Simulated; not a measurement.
Functionals compared on H2O on monolayer 1H MoS2, one in a 3x3 cell, started at the site 'top S', in the program (plane waves, PAW). The structure was relaxed with PBE; the other rows are single points on it, each with its references at the same level. Cutoff 420 eV (500 eV for r2SCAN). All four functionals used the same 2x2x1 mesh.

Host crystal: monolayer 1H MoS2, with a band gap (PBE, scalar-relativistic without spin-orbit coupling).

Set-up: 30 atoms; mesh 2x2x1; 0.01 eV smearing; dipole correction on; 1 atoms held, the rest relaxed; no symmetry held; no spin, no spin-orbit, no U, no dispersion correction. At the end no host atom lies within bonding distance. In PBE it is, or lies within 0.03 eV of, the lowest of the starts that converged. These notes are the PBE run's. Adsorption energies are against H2O(g). A negative adsorption energy means that the adsorbate is more stable on the surface than in its reference.

| functional | adsorption energy (eV) | rough cost of the single point |
|---|---|---|
| PBE | -0.02 | – |
| RPBE | ? | around 110 core-seconds (rough) |
| r2SCAN | -0.03 | very roughly 4 core-minutes |
| HSE06 | -0.01 | roughly 90 core-minutes |

**Question.** What belongs in the gaps?

**Answer.** 
- RPBE, adsorption energy (eV): -0.01

The program is an electronic-structure code.
